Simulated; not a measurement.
```
CELL_PARAMETERS angstrom
      0.00000     3.37315     3.37315
      3.37315     0.00000     3.37315
      3.37315     3.37315     0.00000
ATOMIC_POSITIONS crystal
  Mg 0.25000 0.25000 0.25000
  Mg 0.75000 0.75000 0.75000
  Sn 0.00000 0.00000 0.00000
```

Task: The LDA or GGA of the relaxation leaves this crystal with little or no gap. Does r2SCAN open one on the same cell?

Result: Yes, about 0.21 eV on the k mesh, so it isn't safe to treat it as a metal.

Spin-orbit coupling is left out.
